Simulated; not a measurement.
**Several settings converged on a (111) slab of AuAl2 (cut from a parent of space group no. 225; 9 atoms in the cell)**

```
Al2Au
1.0
    4.26385     0.00000     0.00000
    2.13193     3.69261     0.00000
    0.00000     0.00000    22.70361
Al Au
6 3
Direct
  0.66667   0.66667   0.30832
  0.33333   0.33333   0.38499
  0.00000   0.00000   0.46166
  0.66667   0.66667   0.53833
  0.33333   0.33333   0.61501
  0.00000   0.00000   0.69168
  0.00000   0.00000   0.34666
  0.33333   0.33333   0.50000
  0.66667   0.66667   0.65334
```

Base method: PBE (plane waves, PAW).

Base settings: basis.ecutwfc = 420 eV; kpoints.mp_grid.grid = 8 8 1; hamiltonian.xc = pbe; hamiltonian.pseudopotentials = {kind: paw} (the program's default PAW files); scf.occupations.method = fermi_dirac; scf.occupations.width = 0.1 eV.

The count of work is k-points × plane waves × bands × iterations; it is no time. 

**The k-point mesh**

Only quantities that move along the ladder and can be compared are tabulated.

| kpoints.mp_grid.grid | free energy less the last step's (meV/atom) | largest difference of a force vector from the last step's (eV/Å) | count of work / last |
|---|---|---|---|
| 2 2 1 | 80.55 | 0.510 | 0.036 |
| 3 3 1 | 13.75 | 0.574 | 0.054 |
| 4 4 1 | -12.36 | 0.206 | 0.071 |
| 5 5 1 | -11.82 | 0.051 | 0.089 |
| 6 6 1 | 1.43 | 0.077 | 0.12 |
| 7 7 1 | 1.00 | 0.091 | 0.14 |
| 8 8 1 | -3.82 | 0.024 | 0.18 |
| 9 9 1 | -0.24 | 0.026 | 0.21 |
| 10 10 1 | 0.87 | 0.015 | 0.25 |
| 12 12 1 | -0.53 | 0.011 | 0.34 |
| 14 14 1 | 0.27 | 0.004 | 0.43 |
| 17 17 1 | -0.02 | 0.004 | 0.59 |
| 20 20 1 | 0.09 | 0.001 | 0.79 |
| 23 23 1 | 0.00 | 0.000 | 1.0 |

Coarsest kpoints.mp_grid.grid that holds the free energy within 2 meV/atom of the last step, with all finer ones: 9 9 1, at 0.21 of the last step's count of work; the step before is off by 3.8 meV/atom.

Coarsest kpoints.mp_grid.grid that holds the forces within 0.01 eV/Å of the last step, with all finer ones: 14 14 1, at 0.43 of the last step's count of work; the step before is off by 0.011 eV/Å.

Two neighbours can agree and both be off: 4 4 1 and 5 5 1 differ by 0.54 meV/atom in the free energy, yet lie about 12 meV/atom from the last step.

**The depth of the slab**

On the (111) slab of AuAl2 (cut from a parent of space group no. 225; 3 atoms in the cell), and deeper slabs.

Surface energy = (E_slab − N e_bulk)/2A, with e_bulk from the bulk crystal on its finest mesh (220 k-points); errors per atom of slab and bulk, whose meshes differ, grow with N.

The mesh stays at the base's, so the ladder's end is converged at best in this setting alone.

Only quantities that move along the ladder and can be compared are tabulated.

| atoms | unrelaxed surface energy (J/m²) | count of work / last |
|---|---|---|
| 3 | 0.949 | 0.047 |
| 6 | 1.028 | 0.10 |
| 9 | 1.062 | 0.21 |
| 12 | 1.061 | 0.29 |
| 15 | 1.050 | 0.47 |
| 18 | 1.063 | 0.62 |
| 21 | 1.062 | 0.80 |
| 24 | 1.052 | 1.0 |

Smallest size that holds the unrelaxed surface energy within 0.05 J/m² of the last step, with all finer ones: 6, at 0.10 of the last step's count of work; the step before is off by 0.10 J/m².

On the base run: the starting cell has typed, rounded lattice constants, without a prior relaxation at this level. The slab is cut from that crystal, and its faces are unrelaxed. Its lattice was rescaled by up to half a per cent.

Keys are those of the program.
